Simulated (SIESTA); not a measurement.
Input and output of a self-consistent single point for BaP₄Pd₂ (I4/mmm, 7 atoms in the cell) (SIESTA).

Computed with GGA PBEsol, numerical atomic orbitals DZP, PseudoDojo PBEsol standard norm-conserving potentials (rewritten from UPF to PSML) run with SIESTA.

```
CELL_PARAMETERS angstrom
     -3.42191     3.42191     2.98690
      3.42191    -3.42191     2.98690
      3.42191     3.42191    -2.98690
ATOMIC_POSITIONS crystal
  Ba 0.00000 0.00000 0.00000
  P  0.27381 0.50000 0.77381
  P  0.72619 0.50000 0.22619
  P  0.50000 0.72619 0.22619
  P  0.50000 0.27381 0.77381
  Pd 0.75000 0.25000 0.50000
  Pd 0.25000 0.75000 0.50000
```

Reference input (self-consistent single point, DFT, LDA PW92, numerical atomic orbitals DZP, PseudoDojo LDA standard norm-conserving potentials (rewritten from UPF to PSML)): XC.functional = LDA; XC.authors = PW92; potentials = PseudoDojo LDA standard; PAO.BasisSize = DZP; PAO.EnergyShift = 0.005 Ry; MeshCutoff = 400 Ry; kgrid.MonkhorstPack = 6 6 6; OccupationFunction = FD; ElectronicTemperature = 0.136 eV; MaxSCFIterations = 150; SCF.Mixer.Method = Pulay; SCF.Mixer.Weight = 0.2. This run's input differs from it in these lines:

```diff
@@ -1,2 +1,2 @@
-# files in the folder: Ba.psml P.psml Pd.psml (PseudoDojo LDA standard)
+# files in the folder: Ba.psml P.psml Pd.psml (PseudoDojo PBEsol standard)
 SystemName  Ba(P2Pd)2
@@ -28,4 +28,4 @@
 
-XC.functional                LDA
-XC.authors                   PW92
+XC.functional                GGA
+XC.authors                   PBEsol
 PAO.BasisSize                DZP
```

Output, abridged:

```
        iscf     Eharris(eV)        E_KS(eV)     FreeEng(eV)     dDmax    Ef(eV) dHmax(eV)
   scf:    1    -8822.507100    -8855.365395    -8855.472289  1.731241 -5.141700  3.485467
   scf:    2    -8856.163100    -8855.985360    -8856.098100  0.152312 -4.946540  1.580333
   scf:    3    -8856.061468    -8856.025021    -8856.138083  0.053313 -4.899431  1.093012
   scf:    4    -8856.079678    -8856.056296    -8856.169721  0.099481 -4.822268  0.220239
   scf:    5    -8856.060807    -8856.058859    -8856.171985  0.020980 -4.813055  0.008028
   [... 2 lines left out ...]
   scf:    8    -8856.058907    -8856.058926    -8856.172055  0.000926 -4.811251  0.001012
   scf:    9    -8856.058938    -8856.058932    -8856.172055  0.000243 -4.811460  0.003144
   scf:   10    -8856.058920    -8856.058926    -8856.172055  0.000145 -4.811297  0.000018
   scf:   11    -8856.058927    -8856.058926    -8856.172055  0.000006 -4.811293  0.000032
SCF Convergence by DM+H criterion
max |DM_out - DM_in|         :     0.0000061896
max |H_out - H_in|      (eV) :     0.0000318918
SCF cycle converged after 11 iterations

Using DM_out to compute the final energy and forces

siesta: E_KS(eV) =            -8856.0589

siesta: E_KS - E_eggbox =     -8856.0589

siesta: Atomic forces (eV/Ang):
     1   -0.000000    0.000000   -0.000000
     2   -0.000015   -0.597928    0.000022
     3    0.000015    0.597928   -0.000022
     4    0.597928    0.000015   -0.000022
     5   -0.597928   -0.000015    0.000022
     6    0.000005   -0.000005   -0.000000
     7   -0.000005    0.000005    0.000000
   Tot    0.000000    0.000000   -0.000000
   Max    0.597928
   Res    0.260957    sqrt( Sum f_i^2 / 3N )
   Max    0.597928    constrained

   [... lines left out ...]
siesta: FreeEng =     -8856.172055
   [... lines left out ...]
siesta:    -0.007456    0.000015    0.000011
siesta:     0.000015   -0.007456    0.000011
siesta:     0.000011    0.000011   -0.004233

siesta: Cell volume =        139.899806 Ang**3

siesta: Pressure (static):
siesta:                Solid            Molecule  Units
siesta:           0.00006950          0.00007962  Ry/Bohr**3
siesta:           0.00638150          0.00731075  eV/Ang**3
siesta:          10.22429702         11.71310795  kBar
```

The run converged in 11 iterations. Against the reference run the pressure goes from -1.57 to 1.02 GPa and the largest force goes from 0.625 to 0.598 eV/Å.

The starting cell comes from a database of computed structures (which also holds hypothetical and non-ambient phases and stackings), without a prior relaxation at this level. Spin polarisation is off. Values carry the incompleteness of an atom-centred basis.

Cost on one core of a shared machine: roughly 60 s.
